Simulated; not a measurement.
# A self-consistent single point of In2NiS4 (Fd-3m, 14 atoms in the cell) with the unnamed code

Method of the run: LDA (PW92), default PAW files made with PBE (plane waves; the unnamed code).

Input as run:

Unnamed-code input:
```yaml
crystal:
  lattice:
    - [0.000000, 5.168476, 5.168476]
    - [5.168476, 0.000000, 5.168476]
    - [5.168476, 5.168476, 0.000000]
  atoms:
    - { symbol: In, position: [0.625000, 0.625000, 0.625000] }
    - { symbol: In, position: [0.125000, 0.625000, 0.625000] }
    - { symbol: In, position: [0.625000, 0.625000, 0.125000] }
    - { symbol: In, position: [0.625000, 0.125000, 0.625000] }
    - { symbol: Ni, position: [0.000000, 0.000000, 0.000000], spin: 2.0 }
    - { symbol: Ni, position: [0.250000, 0.250000, 0.250000], spin: 2.0 }
    - { symbol: S, position: [0.384000, 0.384000, 0.384000] }
    - { symbol: S, position: [0.402000, 0.866000, 0.866000] }
    - { symbol: S, position: [0.384000, 0.384000, 0.848000] }
    - { symbol: S, position: [0.866000, 0.402000, 0.866000] }
    - { symbol: S, position: [0.848000, 0.384000, 0.384000] }
    - { symbol: S, position: [0.866000, 0.866000, 0.866000] }
    - { symbol: S, position: [0.384000, 0.848000, 0.384000] }
    - { symbol: S, position: [0.866000, 0.866000, 0.402000] }
basis:
  ecutwfc: 30.9 Ry
kpoints:
  mp_grid:
    grid: [3, 3, 3]
hamiltonian:
  xc: lda
  pseudopotentials:
    kind: paw
magnetization:
  spin_polarized: true
scf:
  occupations:
    method: gaussian
    width: 0.02 Ry
output:
  forces: true
  eigenvalues: true
  stress: true
```

Output (repeated stretches shortened):

```
WARN dft: RAYON_NUM_THREADS=1 ignored (pool sized by the plan → 1); use --threads N
Pseudopotentials: kind: paw
Pseudopotential: In, paw, valence charge 13
Pseudopotential: Ni, paw, valence charge 18
Pseudopotential: S, paw, valence charge 6
Crystal: 14 atoms, lattice volume = 276.132 Å³
Basis set: ecut = 420.4159175005146 eV, 5329 PW (Γ)
Bands: 84, of which v1, the nominal top of the filled ones, is band 68 counted from 1 (67 counted from 0)
Symmetry: 48 space group operations
Space group: Fd-3m (ITA 227), of the structure as read, at distance tolerance 6.5e-5 Å
Magnetic group: BNS 227.128 (UNI 1630), of the structure as read, at distance tolerance 6.5e-5 Å
k-points: 4 of 27
PAW frozen core: In, regenerated for the run's functional, and the local potential with it
PAW frozen core: Ni, regenerated for the run's functional, and the local potential with it
PAW frozen core: S, regenerated for the run's functional, and the local potential with it
Initial density: superposition of atomic densities (chi_scale 0.1, normalization cell, long waves kept (reshape's long-wave potential 0.11 eV rms))
Starting moments: Σ|m| = 4 μB on 2 of 14 sites
Initial wavefunctions: pseudopotential atomic-orbital guess
Eigensolver: davidson
Functional: x = slater, c = lda
SCF iter   1: F=—  HF=-40341.153108 eV  |F-HF|=—  |Δ(HF+E_count)|=         —  Δρ=5.02e-2 (↑4.79e-2 ↓5.02e-2)  dr2=3.27e1  dr2_m=1.48e-1  M=4.000 μB ∫|m|=4.198 μB  β_m=0.30  ethr=3.10e-3  ⟨swp⟩=8.0  Hψ=2711  notcnv=0
Mixer restart at iter 1: flushing history
all-band conjugate gradients solve this SCF's bands
preconditioner: auto → Kerker (q_TF=auto, 2.425 Å⁻¹)
spin=Collinear: Kerker preconditioning applied to the charge; magnetization (m = ρ↑ − ρ↓) channel mixes plain (no charge-response kernel on spin).
SCF iter   2: F=—  HF=-40335.729957 eV  |F-HF|=—  |Δ(HF+E_count)|=    5.42e0  Δρ=2.27e-2 (↑1.78e-2 ↓2.27e-2)  dr2=6.01e0  dr2_m=2.67e-1  M=3.999 μB ∫|m|=4.008 μB  β_m=0.32  ethr=3.10e-3  ⟨swp⟩=2.8  Hψ=1398  notcnv=0  defer=66
   [... lines left out ...]
SCF iter  14: F=—  HF=-40335.895208 eV  |F-HF|=—  |Δ(HF+E_count)|=   1.28e-7  Δρ=9.77e-6 (↑3.98e-6 ↓9.77e-6)  dr2=1.64e-7  dr2_m=1.12e-7  M=3.277 μB ∫|m|=3.291 μB  β_m=0.98  ethr=2.31e-9  ⟨swp⟩=2.0  Hψ=846  notcnv=0  defer=66
SCF iter  15: F=—  HF=-40335.895208 eV  |F-HF|=—  |Δ(HF+E_count)|=   1.64e-8  Δρ=4.36e-6 (↑2.01e-6 ↓4.36e-6)  dr2=2.23e-8  dr2_m=2.45e-8  M=3.277 μB ∫|m|=3.291 μB  β_m=0.88  ethr=1.21e-10  ⟨swp⟩=2.0  Hψ=922  notcnv=0  defer=66
SCF iter  16: F=—  HF=-40335.895208 eV  |F-HF|=—  |Δ(HF+E_count)|=  3.78e-10  Δρ=1.84e-6 (↑1.20e-6 ↓1.84e-6)  dr2=2.76e-9  dr2_m=5.67e-9  M=3.277 μB ∫|m|=3.291 μB  β_m=0.94  ethr=1.64e-11  ⟨swp⟩=2.0  Hψ=778  notcnv=0  defer=66
SCF iter  17: F=-40335.895208 eV  HF=-40335.895208 eV  |F-HF|=1.48e-8  |Δ(HF+E_count)|=   1.58e-9  Δρ=2.53e-6 (↑2.91e-7 ↓2.53e-6)  dr2=1.63e-8  dr2_m=4.72e-9  M=3.277 μB ∫|m|=3.291 μB  ethr=2.03e-12  ⟨swp⟩=9.0  Hψ=2518  notcnv=0
SCF 1 converged in 17 iterations: F = -40335.895208 eV  dr2 = 1.63e-8
WARN: an SCF from antiferromagnetic starting moments (0.00, 0.00, 0.00, 0.00, -2.00, 2.00, 0.00, 0.00, 0.00, 0.00, 0.00, 0.00, 0.00, 0.00 Bohr magnetons, atom …
SCF converged after 17 iterations
Magnetization: 3.2766 μB (69.6383 up, 66.3617 down)
Absolute magnetization: 3.2893 μB (∫|ρ↑−ρ↓|, with the PAW one-centre terms)
Spin contamination: 0.0439 ħ² per cell (⟨S²⟩ above its minimum at these occupations)
Per-site moments (μB) at R_I (Å): [(0.00642710541779532, 1.0290543689465996), (0.006427105417795566, 1.0290543689465994), (0.006427105417795564, 1.0290543689465994), (0.006427105417795826, 1.0290543689465994), (1.040160326946551, [...]
Free energy (F): -40335.895208 eV
Harris-Foulkes:  -40335.895208 eV  (|F-HF|=1.48e-8)
Internal energy: -40335.527679 eV  (E = F + TS)
E sigma→0 (E₀):  -40335.711443 eV
Entropy (-TS):   -0.367529 eV (-26.252 meV/atom)
Fermi energy:    8.040257 eV
--- Per-component energies (eV) ---
  E_band       = -1006.553351
  E_kinetic    = 2415.196366
  E_local      = -15929.031884  (includes V_loc(G=0)·N_el)
  E_nonlocal   = 3018.099462
  E_hartree    = 6579.631608
  E_xc         = -1792.469097
  E_vxc        = -1324.726750  (∫ρ·V_xc dr)
  E_paw        = -23761.467821  (= ΣΔE_a)
  E_vpaw       = -2345.340052  (= ΣTr[D̂ρ^β])
  E_aug_tail   = 0.000993  (compensation charges beyond the density's cutoff)
  E_ewald      = -10868.719272
  E_core_change = 3.231967  (= ΣΔE_core)
  E_smearing   = -0.367529  (= −TS)
  E_closure    = 0.000000  (closes the sum)
   [... lines left out ...]
  max |Σ_I F_I| component: 2.00e-15 eV/Å
--- Stress (GPa, compression-positive) ---
        4.240439      -0.000000       0.000000
        0.000000       4.240439      -0.000000
        0.000000       0.000000       4.240439
  P = ⅓ Tr σ = 4.2404 GPa (42.404 kbar)
  The stress holds the Pulay correction. Without it, at fixed plane waves, as pw.x and ABINIT print it: P = 4.2000 GPa
--- Band table (eV; the first three rows and the last of 8) ---
  k-point 0 ↑: bands = ["-94.5534", "-94.5534", "-55.3695", "-55.3695", "-55.3695", "-55.3695", "-55.3695", "-55.3695", "-6.9800", "-6.9800", "-6.9800", "-6.6433", "-6.2515", "-6.2515", "-6.1422", "-6.1422", "-6.1422", "-6.0198", "-6.0198", [...]
  k-point 1 ↑: bands = ["-94.5534", "-94.5534", "-55.3695", "-55.3695", "-55.3695", "-55.3695", "-55.3695", "-55.3695", "-6.9745", "-6.8500", "-6.8500", "-6.4702", "-6.4272", "-6.4272", "-6.1978", "-6.1978", "-6.1428", "-6.0412", "-6.0053", [...]
  k-point 2 ↑: bands = ["-94.5534", "-94.5534", "-55.3695", "-55.3695", "-55.3695", "-55.3695", "-55.3695", "-55.3695", "-6.8622", "-6.8622", "-6.8575", "-6.5347", "-6.3595", "-6.3557", "-6.3557", "-6.2090", "-6.1540", "-6.0700", "-6.0106", [...]
  k-point 3 ↓: bands = ["-93.3592", "-93.3592", "-54.2108", "-54.2108", "-54.2108", "-54.2108", "-54.2108", "-54.2108", "-6.8478", "-6.7560", "-6.6497", "-6.5932", "-6.5115", "-6.3541", "-6.2466", "-6.1711", "-6.1440", "-6.1058", "-6.0032", [...]
```

The run converged in 17 iterations.

The starting cell comes from a database of published, mostly measured structures (it also holds non-ambient and calculated ones), without a prior relaxation at this level. It has all Ni on the tetrahedral sites and all In on the octahedral ones (a normal spinel), whereas the real compound is an inverse spinel with Ni on octahedral sites, so this ordering is hypothetical. Its lattice was rescaled by a random factor within 2.5 % of one. The magnetic order is the one reached from the typed start; others were not searched systematically. The program warned that, by what it read of turns of the moments, another magnetic order lies lower. With a pressure of about 4 GPa the cell is away from its equilibrium volume at this level. Forces in this geometry exceed 1 eV/Å. The unnamed code's pressure includes its estimate of the finite-basis (Pulay) stress.
